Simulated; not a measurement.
```yaml
crystal:
  lattice:
    - [2.75451, 0.00000, 0.00000]
    - [-1.37725, 2.38547, 0.00000]
    - [0.00000, 0.00000, 24.03120]
  atoms:
    - { symbol: Os, position: [0.00000, 0.00000, 0.00185] }
    - { symbol: Os, position: [0.33333, 0.66667, 0.09301] }
    - { symbol: Os, position: [0.00000, 0.00000, 0.18268] }
    - { symbol: Os, position: [0.33333, 0.66667, 0.27341] }
    - { symbol: Os, position: [0.00000, 0.00000, 0.36403] }
    - { symbol: Os, position: [0.33333, 0.66667, 0.45415] }
    - { symbol: Os, position: [0.00000, 0.00000, 0.54477] }
    - { symbol: Os, position: [0.33333, 0.66667, 0.63550] }
    - { symbol: Os, position: [0.00000, 0.00000, 0.72517] }
    - { symbol: Os, position: [0.33333, 0.66667, 0.81633] }
    - { symbol: Os, position: [0.66667, 0.33333, 0.90909] }
```

Computed with PBE (plane waves to 420 eV, PAW). Scalar-relativistic, without spin–orbit coupling. Its k-point mesh 27×27×4, Fermi–Dirac width 0.1 eV.

Q: This stack holds a planar fault. Which, and at what energy?

A: 1 × E fault in 2H of Os, layers chhhhhhhhcc; about 1145 mJ/m² each.
